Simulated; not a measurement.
# CdS (wurtzite type) under epitaxial strain on (10-10)

In-plane vectors held, the normal and the atoms relaxed at PBE; strains carry about 0.1 % of mesh error. Materials are held in the type named, stable or not.

Values marked by level come from PBE (plane waves to 420 eV, PAW); r2SCAN (plane waves to 500 eV, PAW); PBE with spin-orbit coupling (plane waves to 420 eV, PAW); HSE06 (plane waves to 420 eV, PAW); HSE06 with spin-orbit coupling (plane waves to 420 eV, PAW). Geometries and values that name no level are of the first. Values not marked SOC have no spin–orbit coupling; PBE gaps are too small against experiment. HSE06 ran on meshes of its own (5×3×3, 5×3×2, 4×3×2, 4×3×3); its edges and gaps are taken over the mesh and over extra points off it, mostly where PBE has its edges.

```csv
in-plane lattice of,strain a1 (%),strain a2 (%),strain along the normal (%),PBE gap (eV),HSE06 gap (eV),HSE06+SOC gap (eV)
ZnS,-8.37,-7.66,+8.91,[?],1.89,1.89
AlAs,-3.68,-2.72,+3.47,1.07,2.09,–
ZnSe,-3.54,-2.67,+3.37,1.08,2.09,–
GaAs,-3.48,-2.27,+3.10,1.07,2.09,2.09
MgS,-3.38,-4.92,+4.52,1.11,2.13,–
InP,+0.27,+1.06,-0.65,1.06,2.07,2.05
InAs,+4.08,+5.02,-4.38,0.76,1.74,1.74
CdSe,+4.45,+4.77,-4.52,0.77,1.74,1.74
```

Problem. What belongs in the gaps?

Solution. 
- ZnS, PBE gap (eV): 0.88
